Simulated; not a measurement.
## A computed series for PbS: response to strain

Consider PbS (space group Cmcm, No. 63; a = 4.112 Å, b = 11.627 Å, c = 4.268 Å; a cell from a computed database, its experimental status unchecked; a molecular crystal). Axes: x, y, z lie along a, b, c of the conventional cell.

Strains are applied to the cell and any free atomic positions relax; under biaxial strain the out-of-plane vector relaxes too.

The values are results of PBE-D3(BJ), no spin-orbit coupling, not measurements.

```csv
"biaxial strain, plane normal [001], relaxed out of plane (%)",out-of-plane strain (%)
-3.75,3.32
-3.29,2.87
-1.57,?
-1.23,1.00
0,0.00
```

Task: Fit ε⊥ = −νε + γε² (strains in %) to the rows shown and predict the withheld row.

Result: Least squares on the printed values gives ν = 0.78 (the biaxial Poisson response) and γ = 0.029 (largest residual 0.00 %); this predicts 1.29 %, and the run gives 1.29 %, in agreement.

No phonon test of stability was made. The D3 term's C6 switches between coordination references near this geometry, which can add small steps to energies. This is not the structure that PbS has at room temperature and ambient pressure.
